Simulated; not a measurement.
Consider this model of amorphous In₂₄O₃₉Al₂.

```
Al2In24O39
1.0
    9.67892     0.00000     0.00000
    0.00000     9.67892     0.00000
    0.00000     0.00000     9.67892
In O Al
24 39 2
Direct
  0.06844   0.73668   0.42083
  0.43590   0.04242   0.78016
  0.37825   0.63939   0.71045
  0.12209   0.30491   0.82333
  0.33946   0.29039   0.56631
  0.00839   0.17299   0.13446
  0.05991   0.05107   0.54518
  0.99703   0.36456   0.44177
  0.37639   0.89307   0.47204
  0.00615   0.61504   0.71811
  0.67591   0.13767   0.47791
  0.34978   0.25724   0.23333
  0.37878   0.57890   0.32664
  0.50398   0.77931   0.04464
  0.21042   0.89767   0.15714
  0.17552   0.57084   0.02914
  0.65392   0.09300   0.09049
  0.80497   0.22038   0.79118
  0.89210   0.76859   0.10277
  0.46610   0.38995   0.94492
  0.74754   0.54940   0.88198
  0.06578   0.90379   0.85576
  0.69314   0.85183   0.63621
  0.67367   0.47447   0.54387
  0.69067   0.86619   0.14262
  0.49866   0.98424   0.97448
  0.20485   0.53873   0.80736
  0.64543   0.36643   0.83054
  0.47292   0.83305   0.68830
  0.58891   0.58815   0.36514
  0.00889   0.09909   0.77174
  0.26099   0.39715   0.37279
  0.34683   0.25443   0.81049
  0.12366   0.28031   0.60411
  0.08929   0.68827   0.19291
  0.64983   0.06488   0.70616
  0.38951   0.78936   0.23100
  0.16364   0.92479   0.38028
  0.10428   0.35537   0.03523
  0.00700   0.95256   0.06950
  0.02922   0.17804   0.35125
  0.81040   0.43322   0.35498
  0.52188   0.61900   0.89871
  0.79441   0.28904   0.57926
  0.75353   0.08334   0.28197
  0.23065   0.11197   0.13217
  0.29519   0.69009   0.49773
  0.36110   0.49691   0.11390
  0.92007   0.72765   0.89056
  0.46577   0.46585   0.61045
  0.84566   0.95736   0.50486
  0.30008   0.05308   0.60496
  0.23914   0.79858   0.95472
  0.75229   0.64293   0.67073
  0.52484   0.26388   0.11075
  0.07241   0.82250   0.65181
  0.84174   0.73957   0.32713
  0.01681   0.56036   0.51569
  0.47624   0.20293   0.41923
  0.76039   0.58679   0.09481
  0.92658   0.42744   0.80641
  0.82961   0.18071   0.00375
  0.59208   0.90611   0.43970
  0.74437   0.90281   0.33177
  0.74626   0.57874   0.27479
```

Methods: PBE, scalar-relativistic without spin-orbit coupling; r2SCAN, scalar-relativistic without spin-orbit coupling; HSE06, scalar-relativistic without spin-orbit coupling. Neutral PBE cell, which sets geometry, pressure and energy: sampling: a 2×2×2 Γ-centred mesh; Fermi-Dirac width 0.02 eV; no spin polarisation. Exact exchange is cut at the faces of this 10 Å cell, which leaves hybrid gaps a finite-size error.

Preparation: random packing, a CHGNet melt and quench, and a DFT relaxation. O atoms were pushed apart during the dynamics, to hinder bonds among them. The hot cell started wider than the set density and was brought back towards it in steps. It is the lowest in DFT energy of 2 quenches. It is a model cell: composition and starting density were chosen by hand, and all elements were melted together. No dispersion term was used. The quench was far faster than any real one, so the model tends to hold more defects than a real film. A cell of this size samples the disorder only roughly. The volume was held where the preparation left it.

### Question
Give the pressure and the spacing of the highest filled and lowest empty levels.

### Answer

* **Pressure on a 2×2×2 Γ-centred mesh**: 0.83 GPa
* **Largest force and stress component on that mesh (the relaxation ran on the zone centre alone)**: 0.09 eV/Å and 1.9 GPa
* **Level gap on a 2×2×2 Γ-centred mesh (PBE)**: 0.44 eV
* **Level gap at the zone centre (PBE)**: 0.47 eV
* **Level gap at the zone centre (r2SCAN)**: 0.89 eV
* **Level gap at the zone centre (HSE06)**: 1.87 eV
* **Distance between the nearest levels spread over more than a fifth of the atoms or a third of the atoms of their main element (six at least) (PBE, zone centre)**: 0.65 eV

### Question
At PBE and the zone centre, how localised are the states just below and above the Fermi level (participation number: the atoms over which a state spreads)?

### Answer
The highest filled state is spread over 5.6 atoms' worth, largest on O41, with weights by element (charge in smoothed Voronoi cells) O 0.95, In 0.04, Al 0.00. The lowest empty state is spread over 59.6 atoms' worth, largest on O46, with weights by element (charge in smoothed Voronoi cells) O 0.56, In 0.43, Al 0.01.

At PBE the levels at the filled edge of the gap are localised (band-tail or defect states).

Bonds are counted up to In-In 3.12 Å, In-O 2.78 Å, In-Al 2.89 Å, O-O 1.58 Å, O-Al 2.24 Å, Al-Al 2.66 Å. Two cations that share two anions don't count as bonded, nor two that share one unless they lie closer than In-In 3.04 Å, In-Al 2.81 Å, Al-Al 2.59 Å.
